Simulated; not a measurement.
P, response to strain and stress

The parent structure is P in the black-P type structure (space group Cmce, No. 64; a = 3.302 Å, b = 10.691 Å, c = 4.467 Å). Axes: x, y, z lie along a, b, c of the conventional cell.

Atoms relax in every strained cell; under biaxial strain the out-of-plane vector relaxes, under stress the whole cell.

Method: r2SCAN+rVV10, no SOC.

Notes on the quantities. band gap:  (uncertain: the edges found look like a band crossing or inverted bands).

```csv
variant,band gap,pressure,volume per atom,space group
base,under 0.05 eV,0.0 GPa,19.71 Å³,Cmce (No. 64)
"biaxial strain −3.48 %, plane normal [001]",zero,?,18.75 Å³,Cmce (No. 64)
"biaxial strain −2.64 %, plane normal [001]",zero,2.4 GPa,18.99 Å³,Cmce (No. 64)
"biaxial strain −0.56 %, plane normal [001]",zero,?,19.56 Å³,Cmce (No. 64)
"biaxial strain +0.48 %, plane normal [001]",zero,?,19.84 Å³,Cmce (No. 64)
isotropic strain −1.65 %,zero,?,18.75 Å³,Cmce (No. 64)
isotropic strain −0.32 %,under 0.05 eV,0.44 GPa,19.52 Å³,Cmce (No. 64)
isotropic strain +1.01 %,0.17 eV,-1.27 GPa,20.31 Å³,Cmce (No. 64)
isotropic strain +1.08 %,0.18 eV,-1.35 GPa,20.36 Å³,Cmce (No. 64)
tensor shear ε_yz = +0.69 %,under 0.05 eV,0.01 GPa,19.71 Å³,C2/m (No. 12)
```

Q: Some entries are withheld; estimate them.

A: 
- biaxial strain −3.48 %, plane normal [001], pressure: 3.3 GPa
- biaxial strain −0.56 %, plane normal [001], pressure: 0.5 GPa
- biaxial strain +0.48 %, plane normal [001], pressure: -0.4 GPa
- isotropic strain −1.65 %, pressure: 2.4 GPa

Semilocal Kohn–Sham gaps tend to fall short of experiment. No symmetry-breaking start was tried, so stability is untested. A zero or small gap at this level can be the functional's error rather than a property of the material.
